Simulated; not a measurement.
The reference is ZrB2 (space group P6/mmm, No. 191; a = 3.171 Å, c = 3.542 Å; relaxed with 0.1 eV smearing). Axes: x lies along a and z along c of the hexagonal cell.

Structures relaxed with Kohn–Sham DFT with the PBE functional, run with PAW and 420 eV plane waves, spin-orbit coupling left out.

Base:

Simulated powder pattern, Co Kα, λ = 1.79026 Å (kinematic, ideal powder, no thermal factors, no anomalous dispersion; the 10 strongest lines at most, above 2 %, up to 2θ = 90°):

| 2θ (°) | I/Imax (%) | hkl |
|---|---|---|
| 29.28 | 36 | (001) |
| 38.04 | 71 | (100) |
| 48.71 | 100 | (101) |
| 60.72 | 9.8 | (002) |
| 68.73 | 20 | (110) |
| 73.94 | 22 | (102) |
| 76.41 | 17 | (111) |
| 81.36 | 8.6 | (200) |
| 88.71 | 19 | (201) |

After one change:

Simulated powder pattern, Co Kα, λ = 1.79026 Å (kinematic, ideal powder, no thermal factors, no anomalous dispersion; the 10 strongest lines at most, above 2 %, up to 2θ = 90°):

```csv
2θ (°),I/Imax (%)
29.29,51
38.05,100
47.98,49
48.72,47
49.47,45
60.75,14
68.74,19
72.81,11
73.97,10
75.14,9.8
```

Problem. Which change produced these results?
A) tensor shear ε_xz = +2.00 %
B) tensor shear ε_xz = +0.29 %
C) tensor shear ε_xz = +1.71 %
D) tensor shear ε_xz = +1.14 %

Solution. C, tensor shear ε_xz = +1.71 %. Its volume per atom is 10.28 Å³ against 10.28 Å³, and its space group is C2/m (No. 12).

The cells carry an imposed strain or load. Stability against distortions was not tested. The final runs are not spin-polarised.
